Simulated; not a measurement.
Starting geometry of a relaxation of a model of amorphous C₆₄, as a machine-learned potential (CHGNet) and a short ab initio anneal left it, thermal displacements included (the thermostat lags, so the frame can be far hotter than the set 300 K). It is a model cell: composition and starting density were chosen by hand, and all elements were melted together.

```xyz
64
Lattice="8.0895 0.0000 0.0000 0.0000 8.0895 0.0000 0.0000 0.0000 8.0895" Properties=species:S:1:pos:R:3 pbc="T T T"
C      6.1577     2.7978     1.5761
C      7.4278     6.9034     4.3300
C      3.8314     2.1685     5.5335
C      5.8327     4.9209     6.5943
C      4.8210     5.7564     4.7423
C      5.3292     3.9416     4.3007
C      2.6429     1.9156     0.9731
C      6.7173     7.0573     2.3648
C      7.6290     5.0360     0.7002
C      0.3127     7.6304     3.6036
C      6.7199     4.0941     0.8746
C      5.5548     7.2095     1.3641
C      6.7482     5.6470     3.0319
C      7.6678     6.6281     5.7609
C      0.3770     2.5818     6.3476
C      6.3090     1.9631     6.1997
C      5.7981     4.0350     7.8581
C      1.5249     2.8889     5.5251
C      4.3671     5.1794     2.2029
C      5.3651     5.1786     3.3360
C      7.7792     0.2233     2.5670
C      2.7960     3.6995     3.6235
C      7.8333     4.7125     2.7134
C      2.2988     5.6671     0.2354
C      0.8972     6.9358     6.3196
C      5.6020     0.1590     0.5253
C      1.5163     3.3639     4.2240
C      0.6370     5.1248     1.6110
C      0.7060     2.1739     7.5951
C      4.3717     6.9980     5.0016
C      0.9929     6.1608     7.5976
C      4.4494     6.3619     1.2479
C      4.3254     1.9836     2.8598
C      7.6483     5.9554     7.8316
C      1.9308     1.0545     1.7996
C      4.7954     8.0356     4.0293
C      3.8635     2.4389     1.3953
C      4.8665     1.5620     6.5172
C      3.0213     4.8055     2.4984
C      1.9007     7.5123     5.4110
C      4.8238     0.2120     7.4500
C      6.8946     3.3689     4.4796
C      8.0581     1.4407     0.4772
C      1.6066     8.0277     4.0030
C      6.8339     5.8664     6.7118
C      3.7640     0.8089     3.4650
C      6.4724     1.6215     0.5037
C      3.4744     6.5023     0.1458
C      7.2784     2.7369     5.6622
C      2.6617     2.4134     6.2513
C      4.9975     4.7942     5.5046
C      3.1897     7.3613     5.8510
C      2.1531     2.1088     7.6562
C      0.5940     0.8846     1.4994
C      5.9020     2.2780     7.4609
C      5.9024     1.9623     2.7004
C      4.0277     3.0889     4.2295
C      0.1148     3.8408     3.8849
C      6.6162     0.8746     3.2226
C      3.8427     7.2901     7.1334
C      6.0923     7.8506     3.7163
C      4.9313     3.2886     1.0197
C      2.0296     5.1934     1.4966
C      2.4650     0.3877     3.0135
```

Computed with PBE-D3(BJ), scalar-relativistic without spin-orbit coupling (plane waves to 420 eV, PAW). Sampling: one k-point at (1/4, 1/4, 1/4); Fermi-Dirac width 0.05 eV; no spin polarisation. The cell may change its volume, not its shape.

Bonds are counted up to C-C 1.82 Å.

Task: What does the relaxation do?

Result: The energy falls by 243 meV/atom in 12 steps, and the largest force component goes from 6.60 to 0.026 eV/Å. Self-consistency was reached. The volume changes by +0.6 %, to 532.5 Å³ (the energy change holds a step of up to some meV/atom where a fresh plane-wave basis is taken at the new cell). Stress components of up to 3.7 GPa stay. Mean coordination at one set of cut-offs (metal atoms count anions alone where O, N, F or Cl are present): C 3.19 to 3.22.

Task: Which 6 atoms move most, and how (Å, apart from the cell's own change and a common shift)?

Result: 
| atom | dx | dy | dz |
|---|---|---|---|
| C34 | 0.32 | -0.42 | -0.05 |
| C23 | 0.14 | 0.36 | 0.33 |
| C17 | 0.06 | -0.36 | -0.10 |
| C9 | 0.17 | -0.31 | 0.11 |
| C49 | 0.00 | -0.25 | -0.25 |
| C16 | 0.03 | -0.28 | -0.21 |
